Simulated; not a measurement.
Results of B3LYP (VWN-RPA form) (plane waves, PAW) for rutile ZnF2.

Numerical settings: plane-wave cutoff 460 eV, 6×6×8 k mesh (along the axes of the cell as run), Fermi–Dirac smearing 0.01 eV, scalar-relativistic PAW data made under PBE.

Cell (measured lattice):

Space group P4₂/mnm (No. 136); a = b = 4.7040 Å, c = 3.1340 Å, α = β = γ = 90.00°

```
atom  site  symmetry       x       y       z
----  ----  --------  ------  ------  ------
Zn      2a      m.mm  0.0000  0.0000  0.0000
F       4f      m.2m  0.3024  0.3024  0.0000
```

Q: Estimate the band gap that the calculation returns.

A: 
- band gap: 6.28 eV (on the SCF k mesh) (direct)

Measured, for comparison: band gap 7.5 ± 0.5 eV (temperature not stated, midpoint of the printed range; as tabulated in Kurzydłowski et al. (2020), arXiv:1912.01850). Computed (rounded) less measured: band gap not scored (a reference that its source doubts or gives as a wide range).

Note: cell and atoms aren't relaxed at this level (pressure 4.2 GPa).

The computed numbers hold no vibrational or temperature effects.

It cost about 7 core-minutes (a rough figure) of CPU time.
